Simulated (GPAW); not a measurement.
## Worked example: self-consistent single point of WSi2 (P1, 3 atoms in the cell) in GPAW

Method of the run: PBE, GPAW PAW datasets PBE (gpaw-data 1.0.1) (plane waves; GPAW 25.7.0).

Input as run:

```python
from ase import Atoms
from ase.units import GPa
from gpaw import GPAW, PW

atoms = Atoms(['Si', 'Si', 'W'],
              cell=[[-1.605000, 1.605000, 3.915000],
                    [1.605000, -1.605000, 3.915000],
                    [1.605000, 1.605000, -3.915000]],
              scaled_positions=[[0.664740, 0.660768, -0.000426],
                                [0.324344, 0.335239, -0.027560],
                                [0.010916, 0.003994, 0.027986]],
              pbc=True)

calc = GPAW(mode=PW(600),
            xc='PBE',
            kpts=(7, 7, 9),
            occupations={'name': 'methfessel-paxton', 'width': 0.136, 'order': 0},
            nbands=-7,
            convergence={'forces': 0.001},
            symmetry={'symmorphic': False, 'tolerance': 0.0005},
            maxiter=150,
            txt='-')

atoms.calc = calc

energy = atoms.get_potential_energy()
print('Energy (eV):', round(energy, 6))
forces = atoms.get_forces()
print('Forces (eV/Ang):')
print(forces.round(5))
stress = atoms.get_stress()
print('Stress (GPa, Voigt):', (stress / GPa).round(4))
```

Output, abridged:

```
Input parameters:
  convergence: {forces: 0.001}
  kpts: [7 7 9]
  maxiter: 150
  mode: {ecut: 600.0,
         name: pw}
  nbands: -7
  occupations: {name: methfessel-paxton,
                order: 0,
                width: 0.136}
  symmetry: {symmorphic: False,
             tolerance: 0.0005}
  xc: PBE

species:
  Si:
    name: Silicon
    Z: 14.0
    valence: 4
    core: 10
    charge: 0.0
    file: Si.PBE.gz

    # Using partial waves for Si as LCAO basis

  W:
    name: Tungsten
    Z: 74.0
    valence: 14
    core: 60
    charge: 0.0
    file: W.PBE.gz

    # Using partial waves for W as LCAO basis

Reference energy: -454544.360156  # eV

Spin-paired calculation

Convergence criteria:
 Maximum [total energy] change in last 3 cyles: 0.0005 eV / valence electron
 Maximum integral of absolute [dens]ity change: 0.0001 electrons / valence electron
 Maximum integral of absolute [eigenst]ate change: 4e-08 eV^2 / valence electron
 Maximum change in the atomic [forces] across last 2 cycles: 0.001 eV/Ang OR
Maximum error relative to the maximum force is below inf
 Maximum number of scf [iter]ations: 150

Symmetries present (total): 1
Symmetries with fractional translations: 0
441 k-points: 7 x 7 x 9 Monkhorst-Pack grid
221 k-points in the irreducible part of the Brillouin zone
       k-points in crystal coordinates                weights
   0:     0.00000000    0.00000000    0.00000000          1/441
   1:     0.00000000    0.00000000    0.11111111          2/441
   2:     0.00000000    0.00000000    0.22222222          2/441
   [... 7 lines left out ...]
          ...
 220:     0.42857143    0.42857143    0.44444444          2/441

Wave functions: Plane wave expansion
  Cutoff energy: 600.000 eV
  Number of coefficients (min, max): 1323, 1362
  Pulay-stress correction: 0.000000 eV/Ang^3 (de/decut=0.000000)

Occupation numbers: Methfessel-Paxton:
  width: 0.1360  # eV
  order: 0

Eigensolver

Densities:
  Coarse grid: 27*27*27 grid
  Fine grid: 54*54*54 grid
  Total Charge: 0.000000

Density mixing:
  Method: separate
  Backend: pulay
  Linear mixing parameter: 0.05
  old densities: 5
  Damping of long wavelength oscillations: 50

Hamiltonian:
  XC and Coulomb potentials evaluated on a 54*54*54 grid
  External potential:
    NoExternalPotential

XC parameters: PBE with 2 nearest neighbor stencil

Number of atoms: 3
Number of atomic orbitals: 21
Number of bands in calculation: 18
Number of valence electrons: 22
Bands to converge: occupied

Density initialized from atomic densities
  18 bands from LCAO basis set

Atomic positions and initial magnetic moments

Positions:
   0 Si    -0.007059    0.005691    5.191032    ( 0.0000,  0.0000,  0.0000)
   1 Si    -0.026747   -0.061720    2.690165    ( 0.0000,  0.0000,  0.0000)
   2 W      0.033808    0.056027   -0.051193    ( 0.0000,  0.0000,  0.0000)

Unit cell:
           periodic     x           y           z      points  spacing
  1. axis:    yes   -1.605000    1.605000    3.915000    27     0.1100
  2. axis:    yes    1.605000   -1.605000    3.915000    27     0.1100
  3. axis:    yes    1.605000    1.605000   -3.915000    27     0.0841

  Lengths:   4.525403   4.525403   4.525403
  Angles:  138.454230 138.454230  60.208032

Effective grid spacing dv^(1/3) = 0.1270

     iter     time        total  log10-change:
                         energy   eigst   dens  force
iter:   1 --:--:--   -23.217452
iter:   2 --:--:--   -23.250614   -1.21  -1.18
iter:   3 --:--:--   -23.330167   -1.32  -1.20
iter:   4 --:--:--   -23.276906   -3.57  -1.69
iter:   5 --:--:--   -23.191078   -1.89  -1.78
iter:   6 --:--:--   -23.197184   -3.09  -2.04
iter:   7 --:--:--   -23.191553c  -3.57  -2.20
iter:   8 --:--:--   -23.189981c  -4.00  -2.57
iter:   9 --:--:--   -23.189109c  -3.91  -2.58
iter:  10 --:--:--   -23.189102c  -5.82  -3.22
iter:  11 --:--:--   -23.189089c  -6.52  -3.29
iter:  12 --:--:--   -23.189079c  -5.61  -3.37
iter:  13 --:--:--   -23.189070c  -6.16  -3.54
iter:  14 --:--:--   -23.189068c  -7.67c -3.66
iter:  15 --:--:--   -23.189063c  -6.35  -3.71
iter:  16 --:--:--   -23.189063c  -7.55c -4.31c
iter:  17 --:--:--   -23.189064c  -8.05c -4.38c -2.49
iter:  18 --:--:--   -23.189064c  -8.32c -4.45c -2.99
iter:  19 --:--:--   -23.189064c  -8.57c -4.47c -2.51
iter:  20 --:--:--   -23.189064c  -8.91c -4.63c -2.78
iter:  21 --:--:--   -23.189064c  -8.87c -4.68c -3.14c

Converged after 21 iterations.

Dipole moment: (0.090867, -0.397141, -0.866235) |e|*Ang

Energy contributions relative to reference atoms: (reference = -454544.360156)

Kinetic:        +25.089221
Potential:      -20.479050
External:        +0.000000
XC:             -27.716572
Entropy (-ST):   -0.001867
Local:           -0.081730
SIC:             +0.000000
--------------------------
Free energy:    -23.189997
Extrapolated:   -23.189064

Showing only first 2 kpts
 Kpt  Band  Eigenvalues  Occupancy
  0     9     10.03974    2.00000
  0    10     13.13937    0.00000
  0    11     15.42779    0.00000
  0    12     15.55293    0.00000

  1     9     10.90451    2.00000
  1    10     11.48749    2.00000
  1    11     15.15955    0.00000
  1    12     15.78287    0.00000

Fermi level: 12.66855

No gap
No difference between direct/indirect transitions
Energy (eV): -23.189064

Forces in eV/Ang:
  0 Si    0.14528    0.06505    0.44978
  1 Si    0.54567    1.09219   -1.68790
  2 W    -0.69093   -1.15720    1.23803

Stress tensor:
    -0.047598    -0.007164     0.005697
    -0.007164    -0.043722     0.011284
     0.005697     0.011284    -0.050721
Stress (GPa, Voigt): [-7.6261 -7.005  -8.1264  1.8079  0.9128 -1.1478]
```

The run converged in 21 iterations. GPAW prints stress with tension positive.

The starting cell has typed, rounded lattice constants, without a prior relaxation at this level. Its atoms were displaced at random from the sites of space group no. 139. Spin-orbit coupling is off. Spin polarisation is off. With a pressure of about 8 GPa the cell is away from its equilibrium volume at this level. Forces in this geometry exceed 1 eV/Å.

Cost on one core of a shared machine: roughly 5 min.
